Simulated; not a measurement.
Subject: the energy of the reaction as written. Reaction: 4 cell B + 7 cell C → cell A. Negative: the products are lower in energy.

Cell A: a stack of composition W7Sb32Se14 built on Sb (R-3m) (0001), with 32 atoms on that crystal's sites, 53 atoms, hexagonal cell of 8.65 Å (64.8 Å²), symmetry P3 within 0.02 Å, 19.2 Å thick under 16 Å of vacuum, in-plane vectors held at the crystal's, which may strain the added film; planes from bottom to top: Se7 | W7 | Se7 | Sb4 × 8, its two faces unlike (dipole correction applied), in five parts with no bond between them, 3.2 Å apart at the widest; spin state with PBE: run without spin, k-point mesh 3×3×1.
```yaml
crystal:
  lattice:
    - [8.64768, 0.00000, 0.00000]
    - [4.32384, 7.48911, 0.00000]
    - [0.00000, 0.00000, 34.72644]
  atoms:
    - { symbol: Se, position: [0.33333, 0.33333, 0.22405] }
    - { symbol: W, position: [0.38073, 0.52380, 0.27278] }
    - { symbol: Se, position: [0.33333, 0.33333, 0.32178] }
    - { symbol: Se, position: [0.61811, 0.47734, 0.22400] }
    - { symbol: W, position: [0.66667, 0.66667, 0.27299] }
    - { symbol: Se, position: [0.61896, 0.47548, 0.32162] }
    - { symbol: Se, position: [0.90456, 0.61811, 0.22400] }
    - { symbol: W, position: [0.95346, 0.80842, 0.27228] }
    - { symbol: Se, position: [0.90556, 0.61896, 0.32162] }
    - { symbol: Se, position: [0.19149, 0.76154, 0.22369] }
    - { symbol: W, position: [0.23813, 0.95346, 0.27228] }
    - { symbol: Se, position: [0.19061, 0.76381, 0.32076] }
    - { symbol: Se, position: [0.47734, 0.90456, 0.22400] }
    - { symbol: W, position: [0.52380, 0.09546, 0.27278] }
    - { symbol: Se, position: [0.47548, 0.90556, 0.32162] }
    - { symbol: Se, position: [0.76154, 0.04697, 0.22369] }
    - { symbol: W, position: [0.80842, 0.23813, 0.27228] }
    - { symbol: Se, position: [0.76381, 0.04558, 0.32076] }
    - { symbol: Se, position: [0.04697, 0.19149, 0.22369] }
    - { symbol: W, position: [0.09546, 0.38073, 0.27278] }
    - { symbol: Se, position: [0.04558, 0.19061, 0.32076] }
    - { symbol: Sb, position: [0.16416, 0.66176, 0.41346] }
    - { symbol: Sb, position: [0.49700, 0.50478, 0.45684] }
    - { symbol: Sb, position: [0.33333, 0.33333, 0.52014] }
    - { symbol: Sb, position: [0.16809, 0.66654, 0.56271] }
    - { symbol: Sb, position: [0.50038, 0.49969, 0.62736] }
    - { symbol: Sb, position: [0.33333, 0.33333, 0.67002] }
    - { symbol: Sb, position: [0.16660, 0.66660, 0.73315] }
    - { symbol: Sb, position: [0.49977, 0.50007, 0.77633] }
    - { symbol: Sb, position: [0.17408, 0.16416, 0.41346] }
    - { symbol: Sb, position: [0.50478, 0.99822, 0.45684] }
    - { symbol: Sb, position: [0.33279, 0.83515, 0.51998] }
    - { symbol: Sb, position: [0.16537, 0.16809, 0.56271] }
    - { symbol: Sb, position: [0.49969, 0.99993, 0.62736] }
    - { symbol: Sb, position: [0.33335, 0.83299, 0.67002] }
    - { symbol: Sb, position: [0.16680, 0.16660, 0.73315] }
    - { symbol: Sb, position: [0.50007, 0.00017, 0.77633] }
    - { symbol: Sb, position: [0.66667, 0.66667, 0.41262] }
    - { symbol: Sb, position: [0.99822, 0.49700, 0.45684] }
    - { symbol: Sb, position: [0.83206, 0.33279, 0.51998] }
    - { symbol: Sb, position: [0.66667, 0.66667, 0.56260] }
    - { symbol: Sb, position: [0.99993, 0.50038, 0.62736] }
    - { symbol: Sb, position: [0.83366, 0.33335, 0.67002] }
    - { symbol: Sb, position: [0.66667, 0.66667, 0.73322] }
    - { symbol: Sb, position: [0.00017, 0.49977, 0.77633] }
    - { symbol: Sb, position: [0.66176, 0.17408, 0.41346] }
    - { symbol: Sb, position: [0.00000, 0.00000, 0.45528] }
    - { symbol: Sb, position: [0.83515, 0.83206, 0.51998] }
    - { symbol: Sb, position: [0.66654, 0.16537, 0.56271] }
    - { symbol: Sb, position: [0.00000, 0.00000, 0.62736] }
    - { symbol: Sb, position: [0.83299, 0.83366, 0.67002] }
    - { symbol: Sb, position: [0.66660, 0.16680, 0.73315] }
    - { symbol: Sb, position: [0.00000, 0.00000, 0.77630] }
```

Cell B: a slab of Sb (R-3m) cut along (0001), 8 atoms, hexagonal cell of 4.32 Å (16.2 Å²), symmetry P-3m1 within 0.02 Å, 12.7 Å thick under 16 Å of vacuum, in-plane vectors held at the crystal's; planes from bottom to top: Sb × 8, in four layers with no bond between them; all atoms within 0.5 Å of the crystal's sites, in a cell too small to show a reconstruction; spin state with PBE: run without spin, k-point mesh 8×8×1.
```
CELL_PARAMETERS angstrom
      4.32384     0.00000     0.00000
     -2.16192     3.74456     0.00000
      0.00000     0.00000    28.42349
ATOMIC_POSITIONS crystal
  Sb 0.66667 0.33333 0.27684
  Sb 0.00000 0.00000 0.33075
  Sb 0.33333 0.66667 0.40826
  Sb 0.66667 0.33333 0.46169
  Sb 0.00000 0.00000 0.53831
  Sb 0.33333 0.66667 0.59174
  Sb 0.66667 0.33333 0.66925
  Sb 0.00000 0.00000 0.72316
```

Cell C: a layer of WSe2 (P6₃/mmc), 3 atoms, hexagonal cell of 3.28 Å (9.3 Å²), symmetry P-6m2 within 0.02 Å, 3.4 Å thick under 16 Å of vacuum, in-plane vectors held at the crystal's; planes from bottom to top: Se | W | Se; all atoms within 0.5 Å of the crystal's sites, in a cell too small to show a reconstruction; spin state with PBE: run without spin, k-point mesh 10×10×1.
```yaml
crystal:
  lattice:
    - [3.27906, 0.00000, 0.00000]
    - [-1.63953, 2.83975, 0.00000]
    - [0.00000, 0.00000, 19.14343]
  atoms:
    - { symbol: Se, position: [0.66667, 0.33333, 0.41187] }
    - { symbol: W, position: [0.33333, 0.66667, 0.50000] }
    - { symbol: Se, position: [0.66667, 0.33333, 0.58813] }
```

Computed with an electronic-structure code (plane waves, PAW), its PAW set soft_1, cutoff 420 eV, 500 eV for r2SCAN. The structures are at rest with PBE+D3(BJ), within the held lattices; other levels are single points on them. HSE06 runs on coarser k-point meshes, mended by the PBE difference between the two meshes. Neutral cells; Fermi-Dirac smearing of at most 0.05 eV in the solids, energies taken to zero width. The lattices are those relaxed with PBE+D3(BJ) or held as stated, so at other levels the solids can be strained, which adds to the spread. Larger cells are relaxed from a start prepared with the learned potential CHGNet, on a coarser mesh till forces fall under 0.03 eV/Å, which some starts already meet. A dispersion term (D3(BJ), or D4 for r2SCAN) was computed beside these levels and is taken off wherever the name lacks it. Space groups of crystals are read within 0.01 Å. Nuclei at rest; no vibrational terms. The structures are the rest points that the relaxations reached, not proven lowest. The runs are scalar-relativistic, without spin-orbit coupling. No Hubbard U is applied. Values are for these cell sizes. The cells' k-point meshes differ in density, so the last digit is unsettled. Cell A has symmetry P3 within 0.02 Å and got no random move, so less symmetric positions, which may lie lower, weren't tried.

Levels: PBE, PBE+D3(BJ), r2SCAN, r2SCAN+D4, HSE06, HSE06+D3(BJ).

Do the levels agree on the sign?

uphill: PBE (0.36), HSE06 (0.27); downhill: PBE+D3(BJ) (-1.65), r2SCAN+D4 (-0.81), HSE06+D3(BJ) (-2.54); too close to call: r2SCAN (0.07) (values in eV; within 0.10 eV of zero counts as too close to call). The levels shown span 2.90 eV, from HSE06+D3(BJ) (-2.54) to PBE (0.36). They disagree on the sign.

The program is a code for electronic structure.
